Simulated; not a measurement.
**Cs: uniaxial strain ε_zz = −0.50 %**

The reference is Cs in the bcc (W type) structure (space group Im-3m, No. 229; a = 6.007 Å; relaxed with 0.1 eV smearing). Axes: x, y, z lie along the cube axes.

Perturbation: the cell is compressed by 0.50 % along z with no lateral relaxation; the atoms relax in the strained cell.

All numbers come from PBEsol/PAW, spin-orbit coupling left out. Γ-centred 16×16×16 mesh, Fermi–Dirac width 0.1 eV.

The volume per atom falls by 0.54 Å³ to 107.85 Å³ and the space group becomes I4/mmm (No. 139) (base: Im-3m (No. 229)). The energy is nearly the same and the pressure (mean of the normal stresses, compression positive) rises from 0.001 to 0.012 GPa. The band gap is still zero and the stress (xx, yy, zz, yz, xz, xy; compression positive) comes out as (0.011, 0.011, 0.013, 0.000, 0.000, 0.000) GPa.

Final structure:

```yaml
crystal:
  lattice:
    - [-3.00358, 3.00358, 2.98856]
    - [3.00358, -3.00358, 2.98856]
    - [3.00358, 3.00358, -2.98856]
  atoms:
    - { symbol: Cs, position: [0.00000, 0.00000, 0.00000] }
```

Cost of the whole job for the changed cell (relaxation, final SCF and bands): around 40 core-seconds (rough).

No phonon test of stability was made. The final runs are not spin-polarised.
